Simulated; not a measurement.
Start from Pd in the fcc (Cu type) structure (space group Fm-3m, No. 225; a = 3.945 Å; relaxed with 0.1 eV smearing). Axes: x, y, z lie along the cube axes.

(Cell as relaxed with PBE.)

Levels (PAW): PBE (420 eV, no spin-orbit coupling); PBEsol (420 eV, without spin-orbit coupling).

Each level relaxes its own structure.

| base | PBE | PBEsol |
|---|---|---|
| volume per atom | 15.35 Å³ | 14.58 Å³ |
| lattice parameter a | 3.945 Å | 3.878 Å |
| band gap | zero | zero |

One thing is altered: tensor shear ε_yz = +1.82 % (engineering shear γ = 0.0364), atoms relaxed at fixed cell.

| quantity | PBE | PBEsol |
|---|---|---|
| stress (xx, yy, zz, yz, xz, xy; compression positive) | (-0.1, 0.4, 0.4, -2.7, 0.0, 0.0) GPa | (-0.1, 0.5, 0.5, -3.2, 0.0, 0.0) GPa |
| shortest interatomic distance | 2.739 Å | 2.692 Å |
| energy relative to the base (free energy F) | +4.6 meV/atom | +5.3 meV/atom |

PBE's shortest interatomic distance lies 0.047 Å above PBEsol's (1.7 %); PBE's energy relative to the base lies 0.6 meV/atom below PBEsol's. Neither level is exact; PBEsol is the comparison here, not a measurement.

The cells carry an imposed strain or load. Stability against distortions was not tested. The final runs are not spin-polarised.
